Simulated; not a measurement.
Surface: Si(111) 1x1 surface, 6 top atoms, 3 bilayers, bottom bilayer H-capped and fixed, every top atom capped by H; cell 11.5 x 6.6 Å; two neighbouring H replaced by OH; about 7 Å thick over the host's atoms, 18 atoms held. Method: PBE-D3(BJ) (plane waves to 420 eV, PAW). k mesh 1 x 2 x 1. The slab states were run without spin polarisation. Results hold for this slab, coverage and mesh. All energies are electronic energies at 0 K, without vibrations.

End point of the saddle search for this step: BCl3 exchanges a ligand with a surface O-H group and HCl forms. Atoms near the reaction:

```
atom    x (Å)  y (Å)   z (Å)
------  -----  -----  ------
Si(1)   1.995  3.355   9.322
Si(16)  5.682  3.365   9.506
Si(18)  3.880  4.490   8.565
O(46)   5.024  3.620  11.009
H(47)   3.176  3.315  11.538
O(48)   2.233  3.453  11.164
H(49)   1.626  2.974  11.761
B(a0)   5.579  3.460  12.333
Cl(a1)  5.911  5.087  13.119
Cl(a2)  4.222  2.512  13.291
Cl(a3)  7.143  2.427  12.216
```

### Question
Which atoms move along the unstable mode, and how sharp is the barrier?

### Answer
```
atom        x      y  z (unit mode)
------  -----  -----  -------------
H(47)   -0.28  -0.34           0.52
H(49)   -0.36   0.06          -0.08
Cl(a2)  -0.18   0.09          -0.30
O(46)    0.30   0.17          -0.07
```
These are the largest parts of the mode; the vector's overall sign is arbitrary. The curvature along it is -0.8 eV/Å^2, and the point lies 0.40 eV over the start, in which BCl3 is already bound to the O of the intact O-H group.
